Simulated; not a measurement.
Substrate model: beta-cristobalite SiO2(111) with single silanols, 2x2 cell, lowest Si atoms H-capped and held; cell 10.3 x 10.3 Å at 60°; in-plane lattice constant set by hand; about 7 Å thick over the host's atoms, 24 atoms held. All values below come from PBE-D3(BJ) (plane waves to 420 eV, PAW). k mesh 1 x 1 x 1. The slab states were run without spin polarisation. No spin-orbit coupling. Results hold for this slab, coverage and mesh. Each barrier is the saddle point's height over the relaxed start (climbing-image NEB, finished by a saddle search where needed); no vibrational corrections are included. A partial Hessian shows a single imaginary mode at the top, within the atoms moved. The ends were relaxed from one prepared geometry each.

The reaction: TMI exchanges a ligand with a surface O-H group and alkane forms.

Start:

```
atom     x (Å)  y (Å)   z (Å)
------  ------  -----  ------
Si(12)   7.442  4.532   7.602
O(29)    5.996  5.251   7.478
O(36)    7.501  3.174   6.714
O(41)    8.598  5.605   7.237
O(50)    7.681  4.126   9.202
H(51)    7.174  3.362   9.521
In(a0)   8.321  5.427  11.208
C(a1)    7.188  4.060  12.478
H(a2)    7.576  3.037  12.397
H(a3)    7.264  4.366  13.530
H(a4)    6.126  4.066  12.200
C(a5)    7.287  7.258  10.541
H(a6)    6.236  7.129  10.834
H(a7)    7.671  8.174  11.010
H(a8)    7.352  7.340   9.447
C(a9)   10.479  5.211  10.940
H(a10)  11.005  5.297  11.898
H(a11)  10.616  4.198  10.538
H(a12)  10.850  5.969  10.240
```

End:

```csv
atom,x (Å),y (Å),z (Å)
Si(12),7.441,4.551,7.661
O(29),5.956,5.240,7.519
O(36),7.487,3.222,6.696
O(41),8.503,5.695,7.115
O(50),7.794,4.184,9.181
H(51),6.214,2.122,10.298
In(a0),8.590,5.579,10.492
C(a1),5.312,2.461,10.820
H(a2),4.793,1.627,11.314
H(a3),5.610,3.179,11.593
H(a4),4.639,2.955,10.111
C(a5),7.138,7.166,10.548
H(a6),6.165,6.677,10.411
H(a7),7.164,7.735,11.483
H(a8),7.381,7.822,9.704
C(a9),10.330,4.718,11.400
H(a10),10.332,4.881,12.483
H(a11),10.309,3.642,11.186
H(a12),11.224,5.175,10.962
```

Question: Give the geometry at the top of the path.

Answer: 
```
atom    x (Å)  y (Å)  z (Å)
------  -----  -----  -----
Si(12)   7.40   4.55   7.60
O(29)    5.92   5.25   7.52
O(36)    7.44   3.21   6.67
O(41)    8.48   5.67   7.09
O(50)    7.80   4.18   9.13
H(51)    7.26   3.81  10.11
In(a0)   8.28   5.45  10.95
C(a1)    6.83   3.58  11.51
H(a2)    7.09   2.52  11.43
H(a3)    7.06   3.84  12.56
H(a4)    5.75   3.72  11.38
C(a5)    6.95   7.14  10.76
H(a6)    5.98   6.72  10.46
H(a7)    6.85   7.70  11.69
H(a8)    7.37   7.79   9.97
C(a9)   10.36   5.04  11.34
H(a10)  10.61   5.09  12.40
H(a11)  10.57   4.03  10.96
H(a12)  10.95   5.80  10.79
```
It lies 0.65 eV over the start.

Here TMI is trimethylindium. The cristobalite slab is an idealised model of a hydroxylated silica surface, not a relaxed bulk phase.
